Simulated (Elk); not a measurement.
Band structure of ZrSe₂ (P-3m1, 3 atoms in the cell).

```xyz
3
Lattice="3.7429 0.0000 0.0000 -1.8715 3.2415 0.0000 0.0000 0.0000 6.2854" Properties=species:S:1:pos:R:3 pbc="T T T"
Zr     0.0000     0.0000     0.0000
Se     1.8715     1.0805     4.7510
Se     0.0000     2.1610     1.5344
```

Computed with PBE, all-electron FP-LAPW, Elk's shipped species files, default APW+lo basis (Elk).

Settings: xctype = 20; swidth = 0.00183747 Ha; ngridk = 8 8 4; rmtscf = 0.94; maxscl = 100.

The starting cell comes from a database of computed structures (which also holds hypothetical and non-ambient phases and stackings), without a prior relaxation at this level. Its lattice was rescaled by a random factor within 2.5 % of one. Values depend on the basis (sphere radii, cutoffs, local orbitals), which need not be converged.

Levels in eV from the Fermi level, bands 19 to 26:
```csv
point,19,20,21,22,23,24,25,26
Γ,-2.95,-0.32,-0.17,-0.17,0.91,0.91,1.43,4.43
M,-2.93,-2.75,-2.26,-1.46,0.40,2.50,2.88,4.93
K,-3.83,-2.52,-2.52,-1.99,1.61,2.56,2.56,4.14
A,-2.91,-2.22,-0.30,-0.30,0.89,0.89,1.90,4.76
L,-2.89,-2.81,-1.24,-1.22,0.17,2.49,2.86,4.61
H,-3.65,-2.50,-2.26,-2.26,1.66,2.14,2.14,4.89
```

No band crosses the Fermi level by more than 0.03 eV along this path.
